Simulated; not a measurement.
The reference is MgTe in the zinc blende structure (space group F-43m, No. 216; a = 6.438 Å). Axes: x, y, z lie along the cube axes.

Structures relaxed with plane-wave PAW DFT at the PBEsol level (unnamed code 420 eV), without spin-orbit coupling, earlier PAW set.

Base:

Simulated powder pattern, Cu Kα1, λ = 1.54056 Å (kinematic, ideal powder, no thermal factors, no anomalous dispersion; the 14 strongest lines at most, above 2 %, up to 2θ = 90°):

```csv
2θ (°),I/Imax (%),hkl
23.92,100,(111)
27.69,31,(200)
39.56,55,(220)
46.76,49,(311)
48.97,8.5,(222)
57.18,9.2,(400)
62.86,20,(331)
64.69,11,(420)
71.76,18,(422)
76.87,15,(333)
85.18,5.9,(440)
```

It is then changed as follows: compressive biaxial strain of 4.20 % in the plane normal to [110], as in epitaxy on a mismatched substrate; the out-of-plane cell vector and the atoms relax.

Problem. How do the reflections move or split?

Solution. 
Simulated powder pattern, Cu Kα1, λ = 1.54056 Å (kinematic, ideal powder, no thermal factors, no anomalous dispersion; the 14 strongest lines at most, above 2 %, up to 2θ = 90°):

```csv
2θ (°),I/Imax (%),hkl
23.59,100,(111)
24.98,96,(1 1 -1)
27.72,42,(200)
28.93,19,(020)
37.76,21,(202)
40.49,69,(220)
41.37,16,(2 0 -2)
45.81,37,(311)
48.17,46,(131)
48.94,12,(1 3 -1)
57.24,12,(400)
65.33,14,(3 3 -1)
70.02,13,(422)
75.63,12,(333)
```

The indices refer to the base's conventional cell; one index is shown for lines that coincide. The space group is now Imm2 (No. 44).

No phonon test of stability was made.
